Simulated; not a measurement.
Antifluorite K2O, treated with r²SCANh (plane waves, PAW).

Input file:

Input:
```yaml
crystal:
  lattice:
    - [0.0, 3.2268258354, 3.2268258354]
    - [3.2268258354, 0.0, 3.2268258354]
    - [3.2268258354, 3.2268258354, 0.0]
  atoms:
    - { symbol: K, position: [0.25, 0.25, 0.25] }
    - { symbol: K, position: [0.75, 0.75, 0.75] }
    - { symbol: O, position: [0.0, 0.0, 0.0] }
basis:
  ecutwfc: 520
  ecutrho_ratio: 4
  xc_grid: 3
kpoints:
  mp_grid: { grid: [8, 8, 8] }
hamiltonian:
  xc: r2scanh
  dispersion: none
  pseudopotentials: { kind: paw }
scf:
  occupations: { method: fermi_dirac, width: 0.01 }
  convergence: { dr2_threshold: 0.0000000003 }
output:
  forces: true
  stress: true
  eigenvalues: true
```

### Question
How many irreducible k-points, plane waves at Γ does the program set up, and what pressure does the run end with?

### Answer
29 irreducible k-points, 1807 plane waves at Γ; P = -1.47 GPa, so the cell is stretched on average and its volume would shrink at this level.

Excerpt of the program's output:

```
WARN output.stress: scf.exx.energy_threshold = 1e-6 eV is looser than the 3e-8 eV advised for a stress under a hybrid functional (1e-8 eV for each atom of the …
Crystal: 3 atoms, lattice volume = 67.198 Å³
Basis set: ecut = 520 eV, 1807 PW (Γ), exchange–correlation on 108×108×108 points (27 copies of the dense FFT grid, shifted against one another)
Bands: 16, of which v1, the nominal top of the filled ones, is band 12 counted from 1 (11 counted from 0)
Symmetry: 48 space group operations
Space group: Fm-3m (ITA 225), of the structure as read, at distance tolerance 4.1e-5 Å
k-points: 29 of 512
Functional: x = r2scan, c = r2scan; τ floored in thin density (d = 2e-4 eV/Å³), warm-up for x = 0.9 r2scan + 0.1 exact, c = r2scan; τ floored in thin density (d = 2e-4 eV/Å³)
SCF iter   1: F=—  HF=-3654.397755 eV  |F-HF|=—  |Δ(HF+E_count)|=         —  Δρ=9.07e-3  dr2=8.38e-2  dr2_τ=3.97e-2
SCF iter   2: F=—  HF=-3654.446823 eV  |F-HF|=—  |Δ(HF+E_count)|=   4.91e-2  Δρ=1.23e-2  dr2=8.38e-2  dr2_τ=1.24e-2
  ...
Crystal: 3 atoms, lattice volume = 67.198 Å³
Initial density: handed on by an earlier stage of this run
Functional: x = 0.9 r2scan + 0.1 exact, c = r2scan; τ floored in thin density (d = 2e-4 eV/Å³)
Crystal: 3 atoms, lattice volume = 67.198 Å³
SCF iter   3: F=—  HF=-3654.106267 eV  |F-HF|=—  |Δ(HF+E_count)|=  4.75e-10  Δρ=8.13e-7  dr2=5.05e-10  dr2_τ=3.67e-11
SCF iter   4: F=-3654.106267 eV  HF=-3654.106267 eV  |F-HF|=1.50e-11  |Δ(HF+E_count)|=  6.23e-11  Δρ=1.79e-7  dr2=7.96e-11  dr2_τ=8.53e-13
SCF 3 converged in 4 iterations: F = -3654.106267 eV  dr2 = 7.96e-11
Free energy (F): -3654.106267 eV
Internal energy: -3654.106267 eV  (E = F + TS)
E sigma→0 (E₀):  -3654.106267 eV
Fermi energy:    5.514492 eV
--- Forces (eV/Å), atoms counted from 1 ---
  atom   1  K     -0.00000000     0.00000000    -0.00000000
  atom   2  K     -0.00000000    -0.00000000     0.00000000
  atom   3  O     -0.00000000     0.00000000     0.00000000
--- Stress (GPa, compression-positive) ---
       -1.466003      -0.000000      -0.000000
        0.000000      -1.466003      -0.000000
       -0.000000       0.000000      -1.466003
  P = ⅓ Tr σ = -1.4660 GPa (-14.660 kbar)
```

The cell is one volume of an energy–volume scan, off the minimum.

The PAW data were made under PBE.
